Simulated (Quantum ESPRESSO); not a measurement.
Worked example: self-consistent single point of LiAlO2 (R-3m, 4 atoms in the cell) in Quantum ESPRESSO.

Method: PBEsol, PseudoDojo standard norm-conserving (PBESOL) pseudopotentials (plane waves; Quantum ESPRESSO).

The change in words: lattice scaled by 0.98. Reference geometry:
```yaml
crystal:
  lattice:
    - [1.39661, 0.80634, 4.70567]
    - [-1.39661, 0.80634, 4.70567]
    - [0.00000, -1.61267, 4.70567]
  atoms:
    - { symbol: Li, position: [0.00000, 0.00000, 0.00000] }
    - { symbol: Al, position: [0.50000, 0.50000, 0.50000] }
    - { symbol: O, position: [0.23860, 0.23860, 0.23860] }
    - { symbol: O, position: [0.76140, 0.76140, 0.76140] }
```

Reference input (self-consistent single point, DFT, PBEsol, plane waves, PseudoDojo standard norm-conserving (PBESOL) pseudopotentials): ecutwfc = 85 Ry; occupations = fixed; potentials = {Li: Li.upf, Al: Al.upf, O: O.upf}; K_POINTS = automatic 9 9 9 0 0 0; nbnd = 15; conv_thr = 1e-08 Ry; mixing_beta = 0.5. This run's input differs from it in these lines:

```diff
@@ -25,5 +25,5 @@
 CELL_PARAMETERS {angstrom}
-   1.396614960     0.806336023     4.705670000
-  -1.396614960     0.806336023     4.705670000
-   0.000000000    -1.612672046     4.705670000
+   1.368682857     0.790209416     4.611557000
+  -1.368682857     0.790209416     4.611557000
+   0.000000000    -1.580418832     4.611557000
 ATOMIC_POSITIONS {crystal}
```

Output, abridged:

```
     Self-consistent Calculation

     iteration #  1     ecut=    85.00 Ry     beta= 0.50

     total energy              =     -85.22290803 Ry
     estimated scf accuracy    <       0.56410175 Ry

     iteration #  2     ecut=    85.00 Ry     beta= 0.50

     total energy              =     -85.37271001 Ry
     estimated scf accuracy    <       0.05079381 Ry

     iteration #  3     ecut=    85.00 Ry     beta= 0.50

     total energy              =     -85.37924547 Ry
     estimated scf accuracy    <       0.00420982 Ry

   [... 3 blocks of this kind left out ...]

     iteration #  7     ecut=    85.00 Ry     beta= 0.50

     total energy              =     -85.37961489 Ry
     estimated scf accuracy    <       0.00000001 Ry

     iteration #  8     ecut=    85.00 Ry     beta= 0.50
     End of self-consistent calculation

     highest occupied, lowest unoccupied level (ev):     7.1222   14.4404

!    total energy              =     -85.37961490 Ry
     estimated scf accuracy    <          1.9E-10 Ry

     convergence has been achieved in   8 iterations

     Forces acting on atoms (cartesian axes, Ry/au):

     atom    1 type  1   force =     0.00000000    0.00000000    0.00000000
     atom    2 type  2   force =    -0.00000000    0.00000000    0.00000000
     atom    3 type  3   force =     0.00000000    0.00000000    0.02907149
     atom    4 type  3   force =     0.00000000    0.00000000   -0.02907149

     Total force =     0.041113     Total SCF correction =     0.000014

          total   stress  (Ry/bohr**3)                   (kbar)     P=      150.24
   0.00106565  -0.00000000   0.00000000          156.76       -0.00        0.00
   0.00000000   0.00106565   0.00000000            0.00      156.76        0.00
   0.00000000  -0.00000000   0.00093272            0.00       -0.00      137.21

   JOB DONE.
```

The run converged in 8 iterations. Against the reference run the free energy goes up by 23.5 meV/atom, the pressure goes from 1.66 to 15.02 GPa, the largest force goes from 0.134 to 0.747 eV/Å and the gap on the mesh goes from 6.548 to 7.318 eV. The full log also holds: “c_bands:  1 eigenvalues not converged”.

The starting cell comes from a database of computed structures (which also holds hypothetical and non-ambient phases and stackings), without a prior relaxation at this level. For this run, on top of that: lattice scaled by 0.98. With a pressure of about 15 GPa the cell is away from its equilibrium volume at this level.

Cost on one core of a shared machine: roughly 2 min.
